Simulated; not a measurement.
Start of a relaxation of BP 7H (hccchhh) (a stacking that need not occur in nature):

```
CELL_PARAMETERS angstrom
      3.21624     0.00000     0.00000
     -1.60812     2.78535     0.00000
      0.00000     0.00000    18.38237
ATOMIC_POSITIONS crystal
  B  0.00000 0.00000 0.00000
  P  0.00000 0.00000 0.10714
  B  0.66667 0.33333 0.14286
  P  0.66667 0.33333 0.25000
  B  0.33333 0.66667 0.28571
  P  0.33333 0.66667 0.39286
  B  0.00000 0.00000 0.42857
  P  0.00000 0.00000 0.53571
  B  0.66667 0.33333 0.57143
  P  0.66667 0.33333 0.67857
  B  0.00000 0.00000 0.71429
  P  0.00000 0.00000 0.82143
  B  0.66667 0.33333 0.85714
  P  0.66667 0.33333 0.96429
```

Level of theory: PBE (plane waves to 420 eV, PAW). No spin–orbit coupling. Its k-point mesh 9×9×2, Fermi–Dirac width 0.01 eV.

Held fixed: nothing of the cell; free forces relaxed under 0.01 eV/Å.

Question: What does it relax into, and how much energy is released?

Answer: The energy falls by 0.017 eV, and the end has space group P3m1, which the start had and the run cannot lower.

```
CELL_PARAMETERS angstrom
      3.20647     0.00000     0.00000
     -1.60324     2.77689     0.00000
      0.00000     0.00000    18.48826
ATOMIC_POSITIONS crystal
  B  0.00000 0.00000 0.00069
  P  0.00000 0.00000 0.10822
  B  0.66667 0.33333 0.14407
  P  0.66667 0.33333 0.25045
  B  0.33333 0.66667 0.28604
  P  0.33333 0.66667 0.39254
  B  0.00000 0.00000 0.42814
  P  0.00000 0.00000 0.53457
  B  0.66667 0.33333 0.57027
  P  0.66667 0.33333 0.67786
  B  0.00000 0.00000 0.71385
  P  0.00000 0.00000 0.82127
  B  0.66667 0.33333 0.85729
  P  0.66667 0.33333 0.96474
```
